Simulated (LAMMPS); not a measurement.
One boundary with several potentials: a symmetric tilt boundary about [11-2] in Cu (fcc), boundary plane (5-12) of one grain on (-152) of the other, Σ5.

Interatomic potentials used:
- EAM-type AlCu.eam.alloy: classical force field (static), pair style eam/alloy, file AlCu.eam.alloy (LAMMPS); Cai and Ye, Phys Rev B, 54, 8398-8410 (1996)
- EAM-type CuNi.eam.alloy: classical force field (static), pair style eam/alloy, file CuNi.eam.alloy (LAMMPS); Onat and Durukanoglu, J Phys Cond Matt, 26, 035404 (2014)
- EAM-type Cu_mishin1.eam.alloy: classical force field (static), pair style eam/alloy, file Cu_mishin1.eam.alloy (LAMMPS); Mishin, Phys Rev B, 63, 224106 (2001)
- EAM-type smf7: classical force field (static), pair style eam, the elements' _smf7.eam files (smf7) (LAMMPS); Foiles, Phys Rev B 32, 7685 (1985)
- EAM-type universal-3 set of Foiles, Baskes and Daw: classical force field (static), pair style eam, the elements' _u3.eam files (universal-3 set of Foiles, Baskes and Daw) (LAMMPS); Foiles et al, Phys Rev B, 33, 7983 (1986)

| potential | energy | excess volume | lattice constant |
|---|---|---|---|
| EAM-type AlCu.eam.alloy | 0.711 J/m² | 0.27 Å | 3.615 Å |
| EAM-type CuNi.eam.alloy | 0.744 J/m² | 0.28 Å | 3.615 Å |
| EAM-type Cu_mishin1.eam.alloy | 0.721 J/m² | 0.25 Å | 3.615 Å |
| EAM-type smf7 | 0.701 J/m² | 0.26 Å | 3.615 Å |
| EAM-type universal-3 set of Foiles, Baskes and Daw | 0.721 J/m² | 0.25 Å | 3.615 Å |
